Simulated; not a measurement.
## Effect of strain tensor (xx, yy, zz, yz, xz, xy) = (+0.84, +0.19, +0.05, +1.68, +0.07, +0.83) % on HgS

The reference is HgS (space group P3_221, No. 154; a = 4.4649 Å, c = 9.7582 Å; made of chains). Axes: x lies along a and z along c of the hexagonal cell.

One thing is altered: strain tensor (xx, yy, zz, yz, xz, xy) = (+0.84, +0.19, +0.05, +1.68, +0.07, +0.83) %, atoms relaxed at fixed cell.

Computed with PBE/PAW, scalar-relativistic without spin-orbit coupling. Γ-centred 9×9×4 mesh, Fermi–Dirac width 0.05 eV.

| quantity | base | changed | shift |
|---|---|---|---|
| space group | P3_221 (No. 154) | P1 (No. 1) | – |
| shortest interatomic distance | 2.373 Å | 2.368 Å | -0.005 Å |
| energy relative to the base (free energy F) | 0 meV/atom | +0.9 meV/atom | +0.9 meV/atom |
| pressure (mean of the normal stresses, compression positive) | 0.00 GPa | -0.04 GPa | -0.04 GPa |
| band gap (an upper bound: an edge found on the path is not a true extremum; the changed cell) | 1.83 eV | 1.84 eV | +0.01 eV |
| largest internal atomic displacement | – | 0.048 Å | – |
| stress (xx, yy, zz, yz, xz, xy; compression positive) | – | (-0.01, -0.11, -0.01, -0.25, 0.04, -0.08) GPa | – |

Final structure:

```yaml
crystal:
  lattice:
    - [4.50243, 0.03706, 0.00313]
    - [-2.21912, 3.85555, 0.06321]
    - [0.00683, 0.16345, 9.76311]
  atoms:
    - { symbol: Hg, position: [0.77208, 0.00264, 0.66652] }
    - { symbol: Hg, position: [0.00216, 0.77273, 0.33550] }
    - { symbol: Hg, position: [0.22666, 0.22624, 0.99800] }
    - { symbol: S, position: [0.44297, 0.99471, 0.16650] }
    - { symbol: S, position: [0.99669, 0.44415, 0.82964] }
    - { symbol: S, position: [0.55944, 0.55953, 0.50384] }
```

Spin-orbit coupling, missing from the scalar runs, can matter with Hg. Whether these cells are dynamically stable was not tested. No dispersion term is included, though the crystal is made of layers, chains or molecules, so its spacings can come out too wide.
